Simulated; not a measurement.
**Al: response to strain**

The reference is Al in the fcc (Cu type) structure (space group Fm-3m, No. 225; a = 3.9839 Å; relaxed with 0.1 eV smearing). Axes: x, y, z lie along the cube axes.

Strains are applied to the cell and any free atomic positions relax; under biaxial strain the out-of-plane vector relaxes too.

Computed with LDA (PAW, no spin-orbit coupling).

Candidates:
(a) biaxial strain +0.50 %, plane normal [001], relaxed out of plane
(b) biaxial strain −0.50 %, plane normal [001], relaxed out of plane
(c) biaxial strain −1.00 %, plane normal [001], relaxed out of plane
(d) biaxial strain −1.50 %, plane normal [001], relaxed out of plane
(e) biaxial strain +1.50 %, plane normal [001], relaxed out of plane

Notes on the quantities. in-plane stress: mean in-plane stress (compression positive).

Question: Order them by in-plane stress, lowest first.

Answer: (e) biaxial strain +1.50 %, plane normal [001], relaxed out of plane (-1.6 GPa), (a) biaxial strain +0.50 %, plane normal [001], relaxed out of plane (-0.5 GPa), (b) biaxial strain −0.50 %, plane normal [001], relaxed out of plane (+0.5 GPa), (c) biaxial strain −1.00 %, plane normal [001], relaxed out of plane (+1.1 GPa), (d) biaxial strain −1.50 %, plane normal [001], relaxed out of plane (+1.8 GPa)

No phonon test of stability was made.
